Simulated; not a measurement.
H on the 1x1 (100) surface of rock-salt HfC (cut with top plane C + Hf), one in a 2x2 cell: adsorption energies (eV for each) against ½ H2(g) (plane waves, PAW). Structures relaxed with PBE; the other functionals are single points on them, with slab and gas at the same level. No dispersion, zero-point or thermal terms. Rows are starts at which the adsorbate stayed; left out, since it moved away, changed or didn't bind there, or the run didn't converge: bridge C-Hf (span 2.3 Å).

Slab: 33 atoms, 7.0 Å thick at the start under the adsorbate (thin: gaps and levels are the slab's own); k 4x4x1, smearing 0.1 eV, dipole-corrected; 16 atoms held, the rest relaxed; each run keeps the symmetry of its start, which holds H laterally at the top and hollow sites, so these needn't be minima; no spin, no spin-orbit, no U, no dispersion correction.

```csv
site,PBE,RPBE,r2SCAN
top C,-0.43,-0.28,?
top Hf,1.34,1.37,?
hollow C-C-Hf-Hf,0.79,0.96,?
```

Question: Some entries are withheld; supply them.

Answer: 
- top C, r2SCAN: -0.48
- top Hf, r2SCAN: 1.31
- hollow C-C-Hf-Hf, r2SCAN: 0.87

RPBE moves the energies by 0.12 eV on average against PBE and puts 'top C' lowest, as PBE does. Against PBE, r2SCAN lowers the energies at 'top C' and 'top Hf' and raises that at the hollow, each by less than 0.1 eV, so that the shifts cancel on average; it puts 'top C' lowest, as PBE does.

The program is a quantum-chemistry and plane-wave code.
